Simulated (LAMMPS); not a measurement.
System: a symmetric tilt boundary about [001] in Al (fcc), boundary plane (950) of one grain on (9-50) of the other.

Level of theory: classical force field (static), pair style eam, file Al_jnp.eam; code LAMMPS.

| Item | Value |
|---|---|
| boundary energy (lowest found) | 0.621 J/m² |
| excess volume | 0.27 Å |
| Σ | 53 |
| rotation about the axis | 58.11 ° |
| disorientation (full cubic symmetry) | 31.89 ° |
| largest excess energy of an atom | 0.35 eV |
| lattice constant at 0 K | 3.988 Å |
| cost | very roughly 110 core-seconds |

Potential: file Al_jnp.eam of the LAMMPS distribution; its header cites Jacobsen, Norskov and Puska, Phys Rev B, 35, 7423 (1987).
